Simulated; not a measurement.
Take VN in the rock salt structure (space group Fm-3m, No. 225; a = 4.1182 Å; relaxed with 0.1 eV smearing) as the base. Axes: x, y, z lie along the cube axes.

(Cell as relaxed with PBE.)

Levels (PAW, earlier PAW set): PBE (420 eV, no spin-orbit coupling); r2SCAN (500 eV, without spin-orbit coupling).

Each level relaxes its own structure.

```csv
base,PBE,r2SCAN
volume per atom,8.73 Å³,8.74 Å³
lattice parameter a,4.118 Å,4.119 Å
band gap,zero,zero
largest site moment,0.00 μB,0.67 μB
```

Now apply this change: a pure shear with ε_xz = ε_zx = -0.0195, atoms relaxed at fixed cell.

| quantity | PBE | r2SCAN |
|---|---|---|
| pressure (mean of the normal stresses, compression positive) | 0.1 GPa | … |
| shortest interatomic distance | 2.059 Å | … |
| band gap | zero | … |

Problem. Predict the r2SCAN column.

Solution. 
- pressure (mean of the normal stresses, compression positive), r2SCAN: 0.9 GPa
- shortest interatomic distance, r2SCAN: 2.060 Å
- band gap, r2SCAN: zero

PBE's pressure lies 0.73 GPa below r2SCAN's; the two agree on the band gap. Neither level is exact; r2SCAN is the comparison here, not a measurement.

The magnetic state is the one reached from the starting moments; the real material's order can differ, and small cells can't hold many antiferromagnetic ones. The cells carry an imposed strain or load. Whether these cells are dynamically stable was not tested. Starting moments died away, wholly or in part, for the base; another magnetic solution may exist. Spin-polarised in the final run: r2SCAN tensor shear ε_xz = −1.95 % and r2SCAN base; the other runs are not.
